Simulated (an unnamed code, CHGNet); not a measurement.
**L1₀ (CuAu-type) FePd: properties by level of theory**

| level (code) | lattice parameter a (Å) | c axis length (Å) |
|---|---|---|
| CHGNet 0.3.0 | 2.782 | 3.582 |
| LDA (unnamed code) | 2.635 | 3.672 |
| PBE (unnamed code) | 2.711 | 3.771 |
| r²SCAN (unnamed code) | 2.707 | 3.739 |
| HSE06 (unnamed code) | 2.751 | 3.739 |
| PBE0 (unnamed code) | 2.753 | 3.738 |

The unnamed code's density-functional and Hartree–Fock values are scalar-relativistic unless marked +SOC, with PAW data made under PBE.

Spin-polarised runs: LDA (parallel moments), PBE (parallel moments), r²SCAN (parallel moments), HSE06 (parallel moments), PBE0 (parallel moments).

The unnamed code is a quantum-chemistry and plane-wave program.
